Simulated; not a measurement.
For CsCl-type TlI (high-temperature phase), LDA (PAW) gives:

```
Quantity                   Result
-------------------  ------------
lattice parameter a       4.064 Å
cohesive energy      2.88 eV/atom
```

**Question.** What does PBE-D3(BJ) (PAW) give for the same quantities?

**Answer.** 
- lattice constant a: 4.192 Å (goes up by 3.1 %)
- cohesive energy: 2.59 eV/atom (drops by 0.29 eV/atom)

Changes are worked out from the printed values.

Unless a cell is named, each level is at its own relaxed cell (LDA 33.55, PBE-D3(BJ) 36.83 Å³/atom).

Levels without +SOC leave out spin–orbit coupling, which shifts energies and cells of such heavy elements.

Caveats: a distance lies near a switch of the dispersion term, which can move the cell (PBE-D3(BJ)). The program's density-functional and Hartree–Fock values are scalar-relativistic unless marked +SOC, with PAW data made under PBE.
